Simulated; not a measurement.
Starting structure for a constructed model of the (111) surface of fcc Au, a layer of Re in place of the second plane (bottom of the slab: a bare face, its two planes held).

```yaml
crystal:
  lattice:
    - [2.93959, 0.00000, 0.00000]
    - [-1.46980, 2.54576, 0.00000]
    - [0.00000, 0.00000, 28.50000]
  atoms:
    - { symbol: Au, position: [0.33333, 0.66667, 0.28630] }
    - { symbol: Au, position: [0.66667, 0.33333, 0.37052] }
    - { symbol: Au, position: [0.00000, 0.00000, 0.45473] }
    - { symbol: Au, position: [0.33333, 0.66667, 0.53895] }
    - { symbol: Re, position: [0.66667, 0.33333, 0.62632] }
    - { symbol: Au, position: [0.00000, 0.00000, 0.71370] }
```

Level of theory: PBE (plane waves to 420 eV, PAW).

Model: 6-atom slab, 12.2 Å thick at the start, 15x15x1 mesh, Fermi-Dirac 0.1 eV, dipole correction, 2 atoms held, the rest relaxed; held to the start's symmetry, so lower structures may exist; no spin, no spin-orbit, no U. Held atoms (counted from 1): 1, 2.

Question: Which atoms move most when this structure relaxes, how far, and what energy is gained?

Answer: the energy falls by 0.34 eV. In PBE it lies 0.27 eV a 1x1 cell over the lowest computed structure of the same composition (a layer of Re in place of the third plane). Moves over a fifth of the largest (Å, atoms counted from 1):

```json
[
 {"atom": "Au6", "Δx": "0.00", "Δy": "0.00", "Δz": "-0.52"},
 {"atom": "Re5", "Δx": "0.00", "Δy": "0.00", "Δz": "-0.29"}
]
```

Path of the relaxation:

```json
[
 {"step": "1", "E − E_final (eV)": "0.340", "largest force component (eV/Å)": "1.099"},
 {"step": "2", "E − E_final (eV)": "0.070", "largest force component (eV/Å)": "0.475"},
 {"step": "3", "E − E_final (eV)": "0.014", "largest force component (eV/Å)": "0.151"},
 {"step": "4", "E − E_final (eV)": "0.000", "largest force component (eV/Å)": "0.028"},
 {"step": "5", "E − E_final (eV)": "0.000", "largest force component (eV/Å)": "0.006"}
]
```
